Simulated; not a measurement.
A structure of ZrSe2 on GaSe (ZrSe2 octahedral (1T); layers strained to one cell) off equilibrium:

```yaml
crystal:
  lattice:
    - [3.77091, 0.00000, 0.00000]
    - [-1.88546, 3.26571, 0.00000]
    - [0.00000, 0.00000, 29.06000]
  atoms:
    - { symbol: Se, position: [0.66667, 0.33333, 0.30970] }
    - { symbol: Ga, position: [0.33333, 0.66667, 0.34997] }
    - { symbol: Ga, position: [0.33333, 0.66667, 0.43462] }
    - { symbol: Se, position: [0.66667, 0.33333, 0.47488] }
    - { symbol: Se, position: [0.00000, 0.00000, 0.58156] }
    - { symbol: Zr, position: [0.66667, 0.33333, 0.63593] }
    - { symbol: Se, position: [0.33333, 0.66667, 0.69030] }
```

Level of theory: PBE+D3(BJ) (plane waves to 420 eV, PAW). No spin–orbit coupling. Its k-point mesh 9×9×1, Fermi–Dirac width 0.01 eV. A dipole correction is on.

Task: What forces act on the atoms (eV/Å, in the order given)?

Result: 
```csv
atom,Fx,Fy,Fz
Se1,0.000,0.000,-0.080
Ga2,0.000,0.000,0.178
Ga3,0.000,0.000,-0.151
Se4,0.000,0.000,0.057
Se5,0.000,0.000,-0.050
Zr6,0.000,0.000,-0.007
Se7,0.000,0.000,0.053
```
